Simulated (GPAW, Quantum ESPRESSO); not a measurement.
A GPAW input for a self-consistent single point of V2GeC (P6_3/mmc, 8 atoms in the cell) (DFT LDA (Perdew-Wang 92), plane waves, GPAW PAW datasets LDA (gpaw-data 1.0.1)):

```python
from ase import Atoms
from ase.units import GPa
from gpaw import GPAW

atoms = Atoms(['V', 'V', 'V', 'V', 'Ge', 'Ge', 'C', 'C'],
              cell=[[3.005290, 0.000000, 0.000000],
                    [-1.502645, 2.602657, 0.000000],
                    [0.000000, 0.000000, 12.023570]],
              positions=[[1.502647, 0.867551, 7.083686],
                         [-0.000002, 1.735106, 4.939884],
                         [-0.000002, 1.735106, 1.071901],
                         [1.502647, 0.867551, 10.951669],
                         [1.502647, 0.867551, 3.005892],
                         [-0.000002, 1.735106, 9.017677],
                         [0.000000, 0.000000, 6.011785],
                         [0.000000, 0.000000, 0.000000]],
              pbc=True)

calc = GPAW(mode={'name': 'pw', 'ecut': 900},
            xc='LDA',
            kpts={'size': (9, 9, 2), 'gamma': True},
            occupations={'name': 'fermi-dirac', 'width': 0.05},
            nbands=-12,
            convergence={'density': 1e-05},
            symmetry={'symmorphic': False, 'tolerance': 0.0005},
            maxiter=120)

atoms.calc = calc

energy = atoms.get_potential_energy()
print('Energy (eV):', round(energy, 6))
forces = atoms.get_forces()
print('Forces (eV/Ang):')
print(forces.round(5))
stress = atoms.get_stress()
print('Stress (GPa, Voigt):', (stress / GPa).round(4))
```

Q: Translate this input to Quantum ESPRESSO.

A: This is the input that was run; spellings and numerical settings could be chosen otherwise.

```fortran
&CONTROL
    calculation = 'scf'
    prefix = 'run'
    outdir = './tmp/'
    pseudo_dir = './'
    tprnfor = .true.
    tstress = .true.
/
&SYSTEM
    ibrav = 0
    nat = 8
    ntyp = 3
    ecutwfc = 85
    occupations = 'smearing'
    smearing = 'fd'
    degauss = 0.0036749
/
&ELECTRONS
    conv_thr = 1.0d-9
    mixing_beta = 0.4
/
ATOMIC_SPECIES
V     50.9415  V.upf
Ge    72.6300  Ge.upf
C     12.0110  C.upf
CELL_PARAMETERS {angstrom}
   3.00528972     0.00000000     0.00000000
  -1.50264486     2.60265724     0.00000000
   0.00000000     0.00000000    12.02357000
ATOMIC_POSITIONS {crystal}
V     0.66666667    0.33333333    0.58915000
V     0.33333333    0.66666667    0.41085000
V     0.33333333    0.66666667    0.08915000
V     0.66666667    0.33333333    0.91085000
Ge    0.66666667    0.33333333    0.25000000
Ge    0.33333333    0.66666667    0.75000000
C     0.00000000    0.00000000    0.50000000
C     0.00000000    0.00000000    0.00000000
K_POINTS {automatic}
9 9 2  0 0 0
```

Basis settings and potentials, where a program has them, do not carry over. This input uses DFT, LDA (PW92), plane waves, PseudoDojo standard norm-conserving (LDA) pseudopotentials. LDA parametrisations can differ slightly between programs.

The starting cell comes from a database of computed structures (which also holds hypothetical and non-ambient phases and stackings), without a prior relaxation at this level.
